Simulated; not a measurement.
## NaF: response to strain

The reference is NaF in the rock salt structure (space group Fm-3m, No. 225; a = 4.629 Å). Axes: x, y, z lie along the cube axes.

Strains are applied to the cell and any free atomic positions relax; under biaxial strain the out-of-plane vector relaxes too.

Method: Kohn–Sham DFT with the PBEsol functional, run with PAW and 420 eV plane waves, without spin-orbit coupling.

```csv
"biaxial strain, plane normal [111], relaxed out of plane (%)",out-of-plane strain (%)
-2.5,1.76
-2.08,1.47
-1.67,?
-0.83,0.59
-0.42,0.29
0,0.00
```

**Question.** Fit ε⊥ = −νε + γε² (strains in %) to the rows shown and predict the withheld row.

**Answer.** Least squares on the printed values gives ν = 0.71 (the biaxial Poisson response) and γ = -0.002 (largest residual 0.01 %); this predicts 1.18 %, and the run gives 1.18 %, in agreement.

No phonon test of stability was made.
